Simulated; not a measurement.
# Band offsets of LiCl against SrO

Offsets in eV, LiCl less SrO, by the potential line-up in superlattices of n layers of SrO and m of LiCl; lattices are PBE's; HSE06 edges stand on the PBE line-up; where a layer carries a field, the mean of both interfaces. Materials are held in the type named, stable or not.

Methods: PBE (plane waves to 420 eV, PAW); HSE06 (plane waves to 420 eV, PAW). Geometries and values that name no level are of the first. Spin–orbit coupling is left out; PBE gaps are too small against experiment. HSE06 ran on meshes of its own (6×6×4, 6×4×6); its edges and gaps are taken over the mesh and over extra points off it, mostly where PBE has its edges.

| type and plane | in-plane lattice | n/m | interfaces | ΔEv PBE | ΔEc PBE | ΔEv HSE06 | ΔEc HSE06 |
|---|---|---|---|---|---|---|---|
| (1) rock salt (001) | LiCl | 6/6 | plain | -0.12 | +2.85 | -0.01 | +2.87 |
| (2) rock salt (001) | SrO | 6/6 | plain | -0.13 | +2.73 | -0.03 | +2.75 |
| (3) rock salt (110) | SrO | 7/7 | plain | [?] | [?] | [?] | [?] |

**Question.** Fill in the missing entries.

**Answer.** 
- (3) rock salt (110), ΔEv PBE: -0.60
- (3) rock salt (110), ΔEc PBE: +2.23
- (3) rock salt (110), ΔEv HSE06: -0.49
- (3) rock salt (110), ΔEc HSE06: +2.25
